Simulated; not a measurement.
Step 9 of a relaxation of a melt-quenched model of amorphous Si$_{18}$B$_{8}$C$_{12}$N$_{26}$. It is a model cell: composition and starting density were chosen by hand, and all elements were melted together.

```xyz
64
Lattice="9.4429 0.0377 0.0890 0.0377 9.0719 0.4193 0.0890 0.4193 9.7153" Properties=species:S:1:pos:R:3 pbc="T T T"
Si     0.9175     2.7190     0.4877
Si     4.4193     1.1325     3.9294
Si     0.0859     8.6794     1.4066
Si     8.9628     6.7991     6.3772
Si     6.7953     4.8491     5.3341
Si     4.7449     5.8416     6.7377
Si     4.4930     1.1969     6.4469
Si     4.7467     0.5516     1.0138
Si     6.9515     6.1249     1.2894
Si     4.0328     3.1911     9.7068
Si     8.8765     5.4529     9.1029
Si     1.7364     4.7283     2.9501
Si     4.6063     5.3696     4.1054
Si     3.5501     6.9369     2.0008
Si     6.3766     1.1383     2.6751
Si     6.3540     8.0645     5.4679
Si     8.7634     2.4650     7.9681
Si     2.6757     3.5415     5.4865
B      8.2287     8.0604     3.3306
B      8.2227     2.4303     1.0584
B      1.2438     6.7092     8.9729
B      6.6920     6.9728     8.0897
B      4.3902     7.8043     8.9067
B      6.7436     4.0022     2.4906
B      2.0267     1.9190     7.8877
B      0.1377     4.2081     5.4300
C      1.0453     4.3359     1.3968
C      0.8353     5.2303     0.2762
C      1.8408     8.1922     8.9786
C      4.7124     7.5608     0.7252
C      3.0792     8.6589     8.5170
C      2.6892     8.4051     2.8114
C      0.3823     3.3196     6.6532
C      0.2645     7.8396     3.9004
C      1.2672     8.1425     2.8422
C      0.7879     9.1317     9.2848
C      5.7583     4.3649     7.0238
C      6.0377     2.0280     7.3580
N      7.3406     6.3721     9.2873
N      7.1420     8.7252     4.0527
N      0.3018     6.3285     7.7613
N      5.4668     3.3554     7.6908
N      2.3477     2.6999     9.2133
N      7.1535     2.6719     2.0572
N      3.1685     0.8815     7.5951
N      1.7101     2.8995     6.7584
N      5.4048     6.7415     1.5982
N      1.3146     4.1213     4.4870
N      0.4976     7.5604     5.1354
N      8.6656     3.5830     9.4576
N      3.3357     5.4861     2.9337
N     -0.1526     1.4067     1.1672
N      5.6760     6.3832     5.2165
N      5.1399     7.0043     7.9916
N      8.4576     5.2533     5.4765
N      8.1451     7.7186     1.9441
N      0.6379     1.2319     8.1831
N      3.7862     2.2327     5.1424
N      3.4473     0.4454     2.5355
N      7.3580     7.4851     6.8626
N      6.0672     4.3839     3.7549
N      4.9750     9.1053     5.6822
N      3.6760     4.9944     5.5968
N      7.2873     1.7859     7.4828
```

Method: PBE, scalar-relativistic without spin-orbit coupling (plane waves to 420 eV, PAW). Sampling: the zone centre alone; Fermi-Dirac width 0.02 eV; no spin polarisation.

Task: Give the forces on the atoms.

Result: 
```csv
atom,Fx,Fy,Fz
Si1,-0.15,0.23,0.27
Si2,-0.33,0.03,-0.31
Si3,0.02,-0.11,-0.47
Si4,0.39,0.12,-0.03
Si5,0.54,0.16,-0.06
Si6,-0.21,0.54,-0.30
Si7,-0.40,0.46,0.77
Si8,-0.24,-0.47,-0.09
Si9,0.95,-0.38,0.91
Si10,-0.57,0.06,0.24
Si11,0.22,-0.19,-0.30
Si12,0.17,0.21,0.23
Si13,0.15,-0.10,0.50
Si14,0.78,0.58,0.10
Si15,-0.56,-1.12,-0.08
Si16,0.03,-0.14,0.16
Si17,0.96,0.29,0.12
Si18,-0.14,-0.21,0.30
B19,0.13,-0.20,0.28
B20,0.16,-0.14,-0.06
B21,-0.01,0.19,-0.11
B22,-0.09,0.02,-0.07
B23,0.08,0.39,0.48
B24,0.17,0.96,-0.22
B25,-0.10,-0.07,-0.01
B26,-0.22,0.01,-0.09
C27,-0.01,-0.16,-0.21
C28,0.05,-0.18,0.15
C29,-0.06,0.06,0.18
C30,-1.48,2.26,-2.19
C31,-0.24,-0.20,-0.28
C32,-0.27,-0.71,-0.11
C33,-0.13,0.11,0.05
C34,0.00,0.45,-1.02
C35,-0.10,0.14,0.13
C36,-0.06,0.32,-0.13
C37,1.27,1.78,-1.91
C38,-0.81,1.09,-0.07
N39,0.19,-0.01,-0.67
N40,-0.44,0.52,0.24
N41,-0.12,0.01,-0.12
N42,-0.41,-3.65,1.38
N43,0.40,0.02,0.07
N44,0.06,0.59,0.21
N45,0.34,0.09,-0.26
N46,0.16,0.04,0.02
N47,0.07,-0.97,1.44
N48,0.30,-0.05,0.10
N49,0.02,-0.40,1.38
N50,-0.13,-0.05,0.13
N51,-0.29,-0.10,0.00
N52,-0.24,0.01,-0.03
N53,-0.15,0.14,-0.12
N54,0.15,-0.12,-0.08
N55,-0.01,-0.23,-0.03
N56,-0.37,-0.42,-0.84
N57,-0.11,-0.24,0.20
N58,0.03,-0.07,-0.05
N59,0.94,0.25,0.27
N60,-0.38,-0.01,0.11
N61,-0.23,-0.35,-0.12
N62,0.36,-0.41,0.02
N63,0.04,-0.03,0.18
N64,-0.10,-0.67,-0.21
```
(forces in eV/Å)
